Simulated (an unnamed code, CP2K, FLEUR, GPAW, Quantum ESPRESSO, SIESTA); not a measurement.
**LiCd3 (P6_3/mmc, 8 atoms in the cell) computed with different codes at matched settings**

Self-consistent single point.

```xyz
8
Lattice="6.1101 0.0000 0.0000 -3.0551 5.2915 0.0000 0.0000 0.0000 4.8492" Properties=species:S:1:pos:R:3 pbc="T T T"
Li     3.0551     1.7638     1.2123
Li     0.0000     3.5277     3.6369
Cd     4.5531     0.8989     3.6369
Cd    -1.4981     4.3926     1.2123
Cd     1.4981     4.3926     1.2123
Cd     1.5570     0.8989     3.6369
Cd     3.0551     3.4937     3.6369
Cd     0.0000     1.7978     1.2123
```

All programs got the same cell, k-point mesh and kind of occupations (in the unnamed code's words: kpoints.mp_grid.grid = 4 4 5; scf.occupations.method = fermi_dirac; scf.occupations.width = 0.01 Ry); potentials, basis and cutoffs are each program's usual ones.

| code | model | pressure (GPa) | largest force (eV/Å) | k-points | cutoff |
|---|---|---|---|---|---|
| CP2K | PBEsol, GPW, DZVP-MOLOPT-SR-GTH basis, GTH-PBE potentials (GTH_POTENTIALS) | -0.31 | 0.013 | 42 | grid 500 Ry |
| GPAW | PBEsol, GPAW PAW datasets PBEsol (made by gpaw-setup) | -2.07 | 0.016 | 12 | 550 eV |
| Quantum ESPRESSO | PBEsol, GBRV 1.5 ultrasoft (PBESOL) pseudopotentials | -1.74 | 0.004 | 12 | 40 Ry |
| SIESTA | GGA PBEsol, numerical atomic orbitals DZP, PseudoDojo PBEsol standard norm-conserving potentials (rewritten from UPF to PSML) | -6.88 | 0.171 | 44 | grid 300 Ry |
| FLEUR | PBEsol, all-electron FLAPW (FLEUR), scalar-relativistic valence | – | 0.009 | 12 | Kmax 4.2 1/bohr |
| unnamed code | PBEsol, PAW files made with PBE | -1.51 | 0.008 | 12 | 30.9 Ry |

A dash marks a value that a program does not give, or that is left out as unsure.

The spread over the programs that give each value: pressure within 6.57 GPa; largest force within 0.167 eV/Å.

The starting cell comes from a database of computed structures (which also holds hypothetical and non-ambient phases and stackings), without a prior relaxation at this level.

Why do the programs differ, and what cannot be compared?

Differences of this kind can come from the potentials, where these differ, and from what each basis and cutoff leave unconverged. The valence holds different numbers of electrons (CP2K 78, GPAW 74, Quantum ESPRESSO 78, SIESTA 126, FLEUR 110, the unnamed code 126). The zero of total energies and Fermi levels follows the potentials and each program's conventions, so they are not compared here. CP2K and SIESTA use small atom-centred bases, whose incompleteness enters pressures, forces and empty levels differently from a plane-wave cutoff. FLEUR treats all electrons, but the usual bases taken here (sphere radii, linearisation, local orbitals, empty states) were not tested for convergence, so the values are no reference for the others. The unnamed code's pressure is given at a fixed set of plane waves, as the other plane-wave codes print theirs. The programs reduce the same mesh by symmetry to different extents, which changes the work and not the result. In the pressure, CP2K (by 1.43) and SIESTA (by 5.13) lie more than 1 GPa from the median of the plane-wave programs. In the force vectors, SIESTA (by 0.162) lies more than 0.08 eV/Å from the median of the plane-wave programs.

Left out of this page: ABINIT (failed or unconverged).

Keys are those of the unnamed code.
